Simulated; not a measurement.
Defect: interstitial Cu in zinc-blende AlP, charge state +1. The step: one Cu atom jumps by itself; the atom moves 3.89 Å along (-0.50, -0.50, 0.00) of the unit cell; the moving atom starts with neighbours 6 Al at 2.81; 4 P at 2.41 Å and ends with 6 Al at 2.81; 4 P at 2.41 Å. A PBE band (plane-wave PAW, a 2×2×2 k-point mesh shifted by half a step, 64 host sites, 84 SCF runs with any check of the saddle's order, static, no finite-size correction) gives a forward barrier of 0.60 eV. The program found a first-order saddle point. The charge state is imposed; whether it is stable for some Fermi level was not computed. Sites that were not tried may lie lower.

Single points at the band's start and saddle point can refine it. Rough cost of one point, in units of the band's mean SCF on the same machine:

| Level | Cost of one point |
|---|---|
| PBE, a 3×3×3 k-point mesh shifted by half a step | about 4 |
| r2SCAN at 500 eV, a 2×2×2 k-point mesh shifted by half a step | about 2 |

Problem. Which of these move the barrier by more than 0.1 eV, and how far does each move it?

Solution. Not one does. PBE, a 3×3×3 k-point mesh shifted by half a step: 0.00 eV; r2SCAN at 500 eV, a 2×2×2 k-point mesh shifted by half a step: +0.06 eV. Each functional is compared with PBE at the same k-points.

The program is a quantum-chemistry and plane-wave code.
